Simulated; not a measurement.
A structure of ZrS2 on ZrSe2 (ZrSe2 octahedral (1T); ZrS2 octahedral (1T); the planes next to the gap being Se below and S above; layers strained to one cell) off equilibrium:

```
CELL_PARAMETERS angstrom
      3.75505     0.00000     0.00000
     -1.87752     3.25197     0.00000
      0.00000     0.00000    27.16000
ATOMIC_POSITIONS crystal
  Se 0.66667 0.33333 0.33137
  Zr 0.00000 0.00000 0.38954
  Se 0.33333 0.66667 0.44772
  S  0.33333 0.66667 0.56186
  Zr 0.00000 0.00000 0.61524
  S  0.66667 0.33333 0.66863
```

Calculation: PBE (plane waves to 420 eV, PAW). Scalar-relativistic, without spin–orbit coupling. Its k-point mesh 9×9×1, Fermi–Dirac width 0.01 eV. A dipole correction is on.

Task: What forces act on the atoms (eV/Å, in the order given)?

Result: 
```tsv
atom	Fx	Fy	Fz
Se1	0.000	0.000	-0.243
Zr2	0.000	0.000	-0.003
Se3	0.000	0.000	-0.167
S4	0.000	0.000	0.696
Zr5	0.000	0.000	0.071
S6	0.000	0.000	-0.353
```
